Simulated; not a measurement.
Here is the system:

```
MgTe
1.0
    4.59513     0.00000     0.00000
   -2.29757     3.97950     0.00000
    0.00000     0.00000     7.47835
Mg Te
2 2
Cartesian
  2.29757   1.32650   0.00610
  0.00000   2.65300   3.74528
  2.29757   1.32650   4.66936
  0.00000   2.65300   0.93019
```

A single point; the geometry was relaxed with PBE under a pressure of 0.3 GPa.

All numbers come from PBE, noncollinear with spin-orbit coupling. k-mesh 8×8×5 (Γ-centred); smearing 0.05 eV (Fermi–Dirac).

Q: Estimate the electron mass (principal values).

A: 0.16, 0.17, 0.17 mₑ.

Q: What width of the top valence band does the calculation give?

A: 1.42 eV.

Higher levels are single points at the geometry relaxed with the first level. Masses are band curvatures over ±0.01 Å⁻¹ around the edge. Each relaxation kept the symmetry of its starting cell; stability was not tested.
